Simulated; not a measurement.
Start from Y in the hcp (Mg type) structure (space group P6_3/mmc, No. 194; a = 3.6523 Å, c = 5.7029 Å; relaxed with 0.1 eV smearing). Axes: x lies along a and z along c of the hexagonal cell.

Calculations: PBE, PAW, 420 eV (no spin-orbit coupling).

Before the change:

| Quantity | Result |
|---|---|
| Shortest interatomic distance | 3.546 Å |

It is then changed as follows: uniaxial strain ε_xx = −2.50 %, all other strain components held at zero; the atoms relax in the strained cell.

Task: Estimate the effect on the largest internal atomic displacement, shortest interatomic distance, energy relative to the base and stress.

Result: The largest internal atomic displacement amounts to 0.016 Å; the shortest interatomic distance decreases by 0.0187 Å to 3.528 Å; the energy grows by 5.0 meV/atom; the stress (xx, yy, zz, yz, xz, xy; compression positive) comes out as (2.0, 0.6, 0.6, 0.0, 0.0, 0.0) GPa.

Whether these cells are dynamically stable was not tested. The final runs are not spin-polarised.
